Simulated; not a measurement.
**By hand: formation energy of the neutral V_O in WO3 (Pbca)**

Subject: the formation energy of the neutral V_O in WO3 (Pbca). Reaction: 32 WO3 (Pbca) → cell A + 1/2 O2 (gas).

A: a supercell of 128 sites of WO3 (Pbca) with one empty O site amid 2 W; the host is a cell whose start was taken from, or built on, an entry of a structure database, and that this text hasn't matched to a measured one; spin state with PBE: run without spin.

Setting: static, neutral cells (PAW) whose structures rest at the PBE level. The program runs with its default PAW set. Larger cells are relaxed from a start prepared with the learned potential CHGNet, on a coarser mesh till forces fall under 0.03 eV/Å, which some starts already meet. A dispersion term (D3(BJ), or D4 for r2SCAN) was computed beside these levels and is taken off wherever the name lacks it. Space groups of crystals are read within 0.01 Å. The runs are scalar-relativistic, without spin-orbit coupling. The d electrons get no Hubbard U. Mesh and cell size may move defect energies by 0.1 eV or more. The value holds for the reservoirs listed; other chemical potentials shift it.

Total energies of the cells in eV, at zero smearing width. They compare only within one column; the weights balance every element.

```csv
cell,atoms,weight,PBE
A: WO3:V_O,127,+1,-386260.17081
WO3 (Pbca),128,−1,-386829.16911
O2 (gas),2,+1/2,-1129.93688
```

PBE: (-386260.17081) − (-386829.16911) + 1/2 × (-1129.93688) = 4.030 eV.
